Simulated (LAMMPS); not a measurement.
System: a symmetric tilt boundary about [1-10] in Au (fcc), boundary plane (112) of one grain on (-1-12) of the other.

Model: classical force field (static), pair style eam, the elements' _u3.eam files (universal-3 set of Foiles, Baskes and Daw) (LAMMPS).

boundary energy (lowest found): 0.387 J/m²
excess volume: 0.04 Å
Σ: 3
rotation about the axis: 70.53 °
disorientation (full cubic symmetry): 60.00 °
largest excess energy of an atom: 0.080 eV
lattice constant at 0 K: 4.080 Å
cost: around 12 core-seconds (rough)

Potential: the _u3.eam files of the LAMMPS distribution; the Cu file's header cites Foiles et al, Phys Rev B, 33, 7983 (1986).
